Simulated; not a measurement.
System: Sr vacancy in SrMoO4 (I4_1/a) (charge state -2). Computed with PBE, PAW (plane waves to 420 eV).

Settings: 96 host sites, the relaxed PBE lattice, the Γ point alone, smearing 0.01 eV, spin-restricted, no image-charge correction. No zero-point or tunnelling terms. The charge state is imposed; whether it is stable for some Fermi level was not computed. Forms of the defect that were not tried may lie lower.

Image 2 of the converged band (a nearby Sr atom hops onto the vacant site), 1.06 eV above the start, with the true forces in eV/Å:

```xyz
95
Lattice="10.926 0.000 0.000 0.000 10.926 0.000 0.000 0.000 12.188" Properties=species:S:1:pos:R:3:forces:R:3 pbc="T T T"
Sr    -0.042     5.449    -0.003    0.0070   -0.0038    0.0163
Sr     5.448    -0.009    -0.005   -0.0153    0.0083    0.0134
Sr     5.539     5.384     0.032   -0.0389    0.0173    0.0034
Sr    -0.016     2.641     2.990    0.0012   -0.0009   -0.0037
Sr     0.003     8.258     3.039    0.0004    0.0047   -0.0104
Sr     5.450     2.702     3.041   -0.0094    0.0034   -0.0071
Sr     5.504     8.189     3.066   -0.0072   -0.0007   -0.0045
Mo     2.726     2.779     0.032   -0.0216   -0.0394   -0.0141
Mo     2.844     7.906     0.230   -0.0488    0.0718   -0.0106
Mo     8.183     2.728    -0.008   -0.0154    0.0182    0.0104
Mo     8.187     8.202     0.037   -0.0180   -0.0014   -0.0010
Mo     2.775    -0.015     3.080    0.0037    0.0081    0.0194
Mo     2.696     5.470     3.077   -0.0028    0.0066    0.0057
Mo     8.147    -0.017     3.106   -0.0109   -0.0044    0.0063
Mo     8.207     5.433     3.084   -0.0052   -0.0001    0.0005
O      1.420     4.671     2.131   -0.0070    0.0214    0.0122
O      1.541    10.126     2.117   -0.0007   -0.0111    0.0621
O      6.913     4.694     2.104   -0.0055    0.0009   -0.0044
O      6.869    10.176     2.089   -0.0040   -0.0016    0.0068
O      0.745     4.173     5.084   -0.0054    0.0002    0.0164
O      0.732     9.640     5.156    0.0005    0.0049    0.0231
O      6.174     4.179     5.097   -0.0013   -0.0016    0.0034
O      6.254     9.632     5.083   -0.0105    0.0032    0.0170
O      4.069     0.713     2.074   -0.0034   -0.0046    0.0152
O      3.995     6.211     2.079    0.0048   -0.0161    0.0088
O      9.388     0.757     2.150   -0.0049    0.0014    0.0140
O      9.502     6.143     2.100   -0.0025    0.0011    0.0004
O      4.704     1.309     5.094    0.0021   -0.0006    0.0129
O      4.712     6.794     5.100    0.0041   -0.0042    0.0068
O     10.158     1.299     5.107    0.0258    0.0038    0.0371
O     10.163     6.729     5.098   -0.0002    0.0153   -0.0022
O      4.088     3.459     0.982   -0.0047   -0.0150   -0.0322
O      4.122     8.843     1.067   -0.0125    0.0031   -0.0023
O      9.526     3.445     0.943   -0.0045    0.0043    0.0052
O      9.415     8.830     1.114   -0.0217   -0.0034    0.0101
O      1.986     1.286     4.036    0.0001    0.0005    0.0340
O      1.973     6.752     4.085    0.0078    0.0072    0.0079
O      7.385     1.285     4.084    0.0046   -0.0044    0.0071
O      7.465     6.739     4.054   -0.0011   -0.0015    0.0009
O      1.509     2.076     1.069    0.0359    0.0380    0.0705
O      1.476     7.254     1.196    0.0009    0.0191   -0.0047
O      6.869     1.987     0.963   -0.0071    0.0000    0.0076
O      6.876     7.417     0.976   -0.0076   -0.0038   -0.0076
O      3.477     4.197     4.054   -0.0041   -0.0073    0.0056
O      3.517     9.628     4.087    0.0164   -0.0004    0.0245
O      8.931     4.125     4.055   -0.0023    0.0012    0.0018
O      8.939     9.616     4.072   -0.0035    0.0082    0.0045
Sr     2.709     2.680     6.099   -0.0043    0.0181   -0.0021
Sr     2.738     8.261     6.144    0.0055   -0.0230   -0.0160
Sr     8.136     2.732     6.083    0.0027    0.0009    0.0052
Sr     8.181     8.214     6.097   -0.0048   -0.0101   -0.0057
Sr     1.721    -0.057     9.986    0.4558   -0.0577   -0.8522
Sr     2.754     5.461     9.171   -0.0120   -0.0092    0.0080
Sr     8.195     0.007     9.186    0.0113   -0.0003    0.0278
Sr     8.076     5.539     9.129    0.0074   -0.0110    0.0117
Mo    -0.047     0.010     6.111    0.0081    0.0013    0.0302
Mo     0.012     5.457     6.079   -0.0040    0.0043    0.0094
Mo     5.485     0.008     6.054    0.0019   -0.0042    0.0087
Mo     5.434     5.483     6.067    0.0022   -0.0040    0.0016
Mo    -0.152     3.022     8.960    0.0337   -0.0720    0.0775
Mo    -0.021     8.111     9.112   -0.0175   -0.0443   -0.0055
Mo     5.441     2.716     9.112   -0.0084   -0.0048   -0.0044
Mo     5.439     8.211     9.165    0.0011    0.0012    0.0021
O      4.184     2.073     8.061   -0.0291   -0.0165    0.0248
O      4.117     7.476     8.204    0.0031   -0.0037   -0.0074
O      9.523     2.076     8.092    0.0129   -0.0065    0.0151
O      9.552     7.450     8.143    0.0167    0.0093    0.0108
O      3.344     1.417    11.216   -0.0063   -0.0278   -0.0113
O      3.533     6.613    11.400   -0.0422    0.0773   -0.0360
O      8.826     1.522    11.096   -0.0355    0.0298   -0.0137
O      8.947     6.942    11.201    0.0041    0.0090   -0.0030
O      1.240     3.637     8.001   -0.0037   -0.0517    0.0613
O      1.269     8.885     8.162    0.0492    0.0185    0.0296
O      6.751     3.493     8.165   -0.0104   -0.0073   -0.0029
O      6.760     8.935     8.197   -0.0123    0.0008    0.0068
O      1.980     4.106    11.279   -0.0143   -0.0270   -0.0072
O      2.093     9.007    11.302   -0.0897    0.1518    0.0588
O      7.463     4.063    11.222   -0.0186    0.0223    0.0111
O      7.488     9.537    11.254   -0.0070   -0.0044   -0.0046
O      1.188     0.756     7.146    0.0145   -0.0367    0.0828
O      1.279     6.259     7.045   -0.0134   -0.0077    0.0195
O      6.763     0.740     7.069   -0.0084   -0.0039    0.0054
O      6.727     6.224     7.049    0.0003   -0.0054    0.0081
O      4.698     3.990    10.127   -0.0027    0.0062   -0.0046
O      4.746     9.440    10.214   -0.0526    0.0235   -0.0202
O     10.083     4.338     9.937    0.0093   -0.0373    0.0333
O     10.323     9.488    10.076    0.0322    0.0174   -0.0343
O      4.135     4.774     7.053   -0.0034   -0.0050    0.0055
O      4.238    10.169     7.025   -0.0196    0.0041    0.0200
O      9.644     4.709     7.072   -0.0124    0.0134   -0.0054
O      9.576    10.201     7.086    0.0072   -0.0029    0.0009
O      0.539     1.933    10.136   -0.0214   -0.1095    0.0550
O      0.720     6.800    10.068   -0.0083    0.0194    0.0165
O      6.138     1.385    10.078   -0.0129    0.0037    0.0007
O      6.158     6.885    10.128   -0.0110    0.0153    0.0018
```
